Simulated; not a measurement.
Starting geometry of a relaxation of a model of amorphous Si33N50 on fcc Al (111), as a machine-learned potential (CHGNet) left it. It is a model cell: composition and starting density were chosen by hand.

```
CELL_PARAMETERS angstrom
      8.57429     0.00000     0.00000
      0.00000     9.90074     0.00000
      0.00000     0.00000    20.99619
ATOMIC_POSITIONS crystal
  Al 0.04045 0.15226 0.95994
  Al 0.20837 0.38019 0.99254
  Al 0.04157 0.62058 0.91418
  Al 0.17992 0.88639 0.95474
  Al 0.38167 0.15208 0.98710
  Al 0.54075 0.39779 0.96263
  Al 0.34878 0.66769 0.02510
  Al 0.56030 0.89232 0.95569
  Al 0.70886 0.14904 0.91219
  Al 0.86141 0.41098 0.00816
  Al 0.71219 0.64390 0.00825
  Al 0.87196 0.95809 0.01054
  Al 0.14419 0.03674 0.10408
  Al 0.04311 0.30105 0.11478
  Al 0.16082 0.56956 0.12836
  Al 0.98411 0.82129 0.14483
  Al 0.49051 0.07140 0.13060
  Al 0.37036 0.32349 0.11601
  Al 0.47813 0.58468 0.13859
  Al 0.33443 0.82582 0.12773
  Al 0.82188 0.09326 0.12383
  Al 0.68753 0.34894 0.12714
  Al 0.84525 0.58390 0.14356
  Al 0.66727 0.84683 0.10941
  Al 0.00225 0.00664 0.23932
  Al 0.17758 0.24030 0.22742
  Al 0.01474 0.48263 0.24516
  Al 0.19401 0.72723 0.23637
  Al 0.32390 0.98901 0.23047
  Al 0.51201 0.23625 0.23778
  Al 0.33575 0.47771 0.24050
  Al 0.51132 0.74016 0.23545
  Al 0.68654 0.99871 0.23113
  Al 0.84576 0.24835 0.23544
  Al 0.67351 0.48317 0.23879
  Al 0.87456 0.75295 0.26132
  Al 0.00759 0.18540 0.35022
  Al 0.16814 0.39915 0.36552
  Al 0.01924 0.62773 0.35350
  Al 0.16133 0.90118 0.33991
  Al 0.31621 0.14866 0.33398
  Al 0.51387 0.42017 0.34398
  Al 0.35168 0.63603 0.41806
  Al 0.51508 0.89437 0.34206
  Al 0.63843 0.14900 0.35248
  Al 0.82430 0.38896 0.41555
  Al 0.66473 0.64806 0.35983
  Al 0.86030 0.96424 0.37080
  Si 0.38697 0.59024 0.91094
  Si 0.99463 0.42131 0.73266
  Si 0.48916 0.11625 0.55025
  Si 0.04923 0.44264 0.83580
  Si 0.20941 0.78700 0.82073
  Si 0.67706 0.64051 0.74966
  Si 0.29743 0.07070 0.77762
  Si 0.14550 0.61130 0.57006
  Si 0.19409 0.10560 0.52878
  Si 0.94662 0.06428 0.72584
  Si 0.86002 0.89177 0.86154
  Si 0.14165 0.76100 0.70954
  Si 0.47291 0.79574 0.66211
  Si 0.49309 0.60452 0.54543
  Si 0.83881 0.60400 0.49411
  Si 0.18994 0.45176 0.66207
  Si 0.63158 0.82666 0.47736
  Si 0.01979 0.34777 0.51940
  Si 0.89364 0.84213 0.74640
  Si 0.29024 0.03517 0.66588
  Si 0.54470 0.51377 0.67557
  Si 0.50387 0.81927 0.82066
  Si 0.84332 0.12324 0.59103
  Si 0.67644 0.37048 0.56386
  Si 0.17692 0.78846 0.47960
  Si 0.93080 0.88986 0.52022
  Si 0.81535 0.44780 0.88960
  Si 0.61646 0.45586 0.81584
  Si 0.45272 0.33412 0.46201
  Si 0.77505 0.31804 0.70387
  Si 0.44330 0.26929 0.73747
  Si 0.58957 0.91815 0.57682
  Si 0.26813 0.32334 0.86445
  N  0.30464 0.66656 0.51638
  N  0.15204 0.62865 0.65126
  N  0.71694 0.82977 0.01513
  N  0.84093 0.95173 0.58531
  N  0.22515 0.22436 0.92981
  N  0.68567 0.40945 0.64217
  N  0.67226 0.19850 0.55705
  N  0.31125 0.10825 0.59455
  N  0.36701 0.82435 0.97420
  N  0.48375 0.63729 0.62476
  N  0.43544 0.10022 0.71354
  N  0.12656 0.94565 0.50577
  N  0.21799 0.56180 0.96051
  N  0.81496 0.88584 0.45361
  N  0.54722 0.78252 0.74117
  N  0.05071 0.80427 0.88865
  N  0.88516 0.03934 0.91760
  N  0.14266 0.43845 0.57250
  N  0.62548 0.30793 0.41442
  N  0.00163 0.70541 0.52308
  N  0.54498 0.07526 0.95126
  N  0.43852 0.42634 0.87935
  N  0.33184 0.22980 0.80471
  N  0.17002 0.74060 0.40140
  N  0.14210 0.08124 0.72046
  N  0.73800 0.32311 0.94471
  N  0.86093 0.56716 0.95215
  N  0.83948 0.58610 0.41061
  N  0.65829 0.84648 0.87401
  N  0.02637 0.30335 0.02040
  N  0.52473 0.58535 0.97389
  N  0.50616 0.43087 0.52943
  N  0.35122 0.44931 0.41431
  N  0.37829 0.40623 0.68851
  N  0.83829 0.16023 0.67222
  N  0.83681 0.43481 0.52014
  N  0.03239 0.33605 0.43528
  N  0.08643 0.99953 0.01307
  N  0.66595 0.78157 0.29601
  N  0.36933 0.69386 0.84754
  N  0.01290 0.18495 0.54776
  N  0.75396 0.50188 0.06953
  N  0.40704 0.32463 0.02326
  N  0.36220 0.18156 0.48680
  N  0.66447 0.66903 0.51424
  N  0.33290 0.93183 0.82261
  N  0.51786 0.76269 0.41199
  N  0.28529 0.86098 0.66794
  N  0.34142 0.83388 0.28824
  N  0.62979 0.30915 0.76379
```

The numbers are results of PBE, scalar-relativistic without spin-orbit coupling (plane waves to 420 eV, PAW), not measurements. Sampling: a 2×2×1 Γ-centred mesh; Fermi-Dirac width 0.1 eV; no spin polarisation. The cell may change along c alone.

Cut-offs for bonds: Al-Al 2.66 Å, Al-Si 2.55 Å, Al-N 2.42 Å, Si-Si 2.60 Å, Si-N 2.10 Å, N-N 1.70 Å. Two cations that share two anions don't count as bonded, nor two that share one unless they lie closer than Al-Al 2.59 Å, Al-Si 2.48 Å, Si-Si 2.38 Å.

Question: What does the relaxation do?

Answer: The energy falls by 46 meV/atom in 44 steps, and the largest force component goes from 1.71 to 0.030 eV/Å. The calculation finished and met its thresholds. The volume changes by +1.4 %, to 1807.6 Å³ (the energy change holds a step of up to some meV/atom where a fresh plane-wave basis is taken at the new cell). Stress components of up to 2.0 GPa stay. Mean coordination at one set of cut-offs (metal atoms count anions alone where O, N, F or Cl are present; crystal and film together): Al 1.62 to 1.60, Si 3.85 to 3.91, N 3.48 to 3.46.

Question: How do the atoms move (Å, apart from the cell's own change and a common shift)?

Answer: 
| atom | dx | dy | dz |
|---|---|---|---|
| Al32 | 1.17 | 0.80 | -0.04 |
| Al16 | -0.22 | 1.33 | -0.07 |
| Al20 | -1.12 | -0.59 | 0.12 |
| Al28 | 1.15 | -0.41 | 0.26 |
| Al21 | -0.60 | 0.60 | -0.78 |
| Al34 | -0.02 | 0.27 | 1.09 |
| Al26 | 0.62 | -0.22 | -0.86 |
| Al23 | 0.49 | 0.89 | -0.09 |
| Al31 | -0.64 | -0.51 | 0.59 |
| N130 | 0.88 | 0.14 | -0.47 |
| Al33 | 0.44 | 0.75 | -0.48 |
| Al22 | 0.64 | 0.71 | 0.24 |
| Al13 | 0.51 | -0.34 | -0.73 |
| N120 | 0.88 | 0.11 | 0.28 |
| Si59 | -0.23 | 0.77 | -0.47 |
| Al15 | 0.20 | -0.72 | 0.52 |
| Al18 | 0.76 | 0.40 | -0.09 |
| Al36 | 0.80 | 0.25 | 0.00 |
| Al9 | 0.11 | 0.16 | 0.81 |
| Al4 | 0.38 | 0.20 | -0.67 |
| N123 | 0.49 | 0.59 | 0.12 |
| Al37 | -0.08 | -0.41 | 0.63 |
| Al43 | -0.06 | -0.10 | -0.71 |
| Al25 | 0.26 | 0.59 | 0.31 |
| Si49 | 0.16 | 0.63 | 0.23 |
| Al27 | -0.61 | 0.21 | -0.15 |
| N119 | 0.25 | -0.01 | -0.55 |
| Al35 | -0.53 | 0.24 | 0.10 |
| N110 | -0.05 | 0.47 | -0.34 |
| Al19 | 0.19 | 0.53 | 0.06 |
| Al44 | -0.49 | 0.21 | 0.14 |
| Al14 | -0.12 | -0.48 | -0.20 |
| Al48 | -0.40 | -0.32 | -0.05 |
| N85 | -0.44 | -0.17 | -0.19 |
| Si58 | -0.35 | -0.27 | 0.15 |
| Al38 | -0.03 | -0.27 | 0.36 |
| Al29 | -0.08 | -0.31 | -0.30 |
| N97 | 0.37 | -0.11 | -0.19 |
| N106 | -0.24 | -0.32 | 0.15 |
| Si67 | -0.06 | -0.41 | -0.08 |
| Al24 | 0.06 | 0.26 | -0.30 |
| N90 | 0.21 | -0.07 | -0.33 |
| Si65 | -0.23 | -0.26 | -0.16 |
| N118 | -0.12 | -0.31 | 0.16 |
| N126 | -0.26 | -0.22 | -0.12 |
| N95 | -0.19 | -0.31 | -0.06 |
| Al12 | 0.22 | 0.11 | -0.26 |
| N107 | 0.09 | 0.23 | 0.25 |
| Al7 | 0.17 | 0.28 | 0.12 |
| N122 | -0.26 | -0.20 | 0.09 |
| Si73 | -0.16 | -0.29 | 0.10 |
| Al40 | -0.18 | 0.00 | 0.29 |
| Al10 | 0.19 | 0.24 | 0.15 |
| N82 | -0.20 | -0.06 | 0.27 |
| Al8 | 0.17 | 0.17 | -0.24 |
| Al41 | -0.23 | 0.01 | -0.23 |
| N98 | -0.02 | 0.29 | -0.14 |
| N89 | -0.26 | -0.18 | 0.06 |
| N93 | -0.23 | -0.22 | 0.07 |
| Al11 | 0.23 | 0.18 | -0.13 |
| N103 | 0.29 | -0.12 | -0.05 |
| Si71 | -0.26 | -0.18 | 0.04 |
| N84 | 0.15 | 0.18 | -0.22 |
| Si74 | -0.23 | -0.21 | -0.06 |
| N99 | -0.25 | -0.16 | 0.10 |
| N121 | 0.28 | -0.06 | -0.10 |
| Si57 | -0.25 | -0.16 | 0.06 |
| Si53 | 0.08 | -0.28 | -0.07 |
| Al42 | -0.14 | -0.22 | 0.15 |
| Si68 | -0.25 | -0.15 | 0.07 |
| Si63 | -0.21 | -0.20 | -0.09 |
| Al5 | 0.09 | 0.16 | 0.23 |
| N116 | -0.20 | -0.21 | 0.02 |
| N86 | 0.20 | 0.20 | 0.09 |
| N101 | -0.21 | -0.19 | 0.04 |
| Si66 | -0.19 | -0.18 | 0.12 |
| Si64 | -0.19 | -0.21 | 0.05 |
| N113 | -0.18 | -0.14 | 0.17 |
| N100 | -0.22 | -0.14 | 0.11 |
| Si51 | -0.24 | -0.10 | 0.12 |
| Al46 | -0.12 | -0.25 | -0.01 |
| N94 | 0.21 | 0.18 | 0.06 |
| N128 | -0.07 | -0.06 | -0.26 |
| Al1 | 0.14 | 0.21 | -0.12 |
| N124 | 0.15 | 0.23 | 0.04 |
| Si62 | -0.22 | -0.14 | 0.06 |
| Si50 | -0.21 | -0.05 | 0.16 |
| Al2 | 0.18 | 0.20 | 0.02 |
| Si81 | 0.26 | 0.03 | 0.05 |
| N112 | 0.20 | 0.17 | 0.02 |
| N109 | -0.06 | -0.25 | -0.05 |
| N88 | -0.22 | -0.12 | 0.07 |
| Si56 | -0.17 | -0.14 | 0.12 |
| N125 | -0.19 | -0.09 | 0.13 |
| N92 | -0.23 | -0.10 | 0.01 |
| Al39 | 0.01 | -0.24 | 0.06 |
| Si77 | -0.16 | -0.07 | 0.16 |
| N117 | -0.17 | -0.17 | 0.00 |
| Si78 | -0.10 | -0.21 | 0.03 |
| N83 | -0.06 | -0.21 | 0.09 |
| Al17 | -0.17 | 0.02 | -0.16 |
| Al45 | -0.14 | -0.06 | 0.16 |
| Al3 | 0.20 | 0.09 | 0.02 |
| Al6 | 0.06 | 0.21 | -0.04 |
| N111 | 0.17 | 0.13 | 0.00 |
| Al30 | 0.12 | 0.11 | 0.14 |
| Si80 | -0.09 | -0.15 | -0.12 |
| Si70 | -0.01 | 0.13 | -0.17 |
| N108 | 0.18 | 0.07 | -0.06 |
| Si69 | -0.07 | -0.18 | 0.06 |
| Si52 | 0.20 | 0.00 | 0.04 |
| Si72 | -0.15 | -0.11 | 0.07 |
| Si75 | 0.18 | -0.03 | 0.08 |
| N115 | -0.14 | -0.13 | 0.05 |
| N87 | -0.06 | -0.17 | 0.05 |
| Si55 | -0.18 | -0.04 | 0.02 |
| Si60 | -0.01 | -0.18 | -0.02 |
| Al47 | 0.09 | -0.02 | -0.15 |
| N105 | -0.09 | -0.11 | 0.09 |
| Si79 | -0.13 | -0.10 | 0.02 |
| N129 | -0.08 | -0.14 | -0.02 |
| Si76 | 0.07 | -0.08 | 0.13 |
| N114 | -0.05 | -0.04 | 0.14 |
| N131 | -0.14 | 0.04 | -0.03 |
| N91 | -0.01 | -0.14 | 0.06 |
| N102 | -0.07 | 0.12 | 0.01 |
| N104 | -0.11 | -0.07 | 0.00 |
| Si61 | -0.05 | -0.10 | -0.03 |
| N127 | -0.10 | -0.04 | 0.03 |
| N96 | -0.03 | -0.05 | -0.09 |
| Si54 | 0.03 | -0.08 | -0.02 |
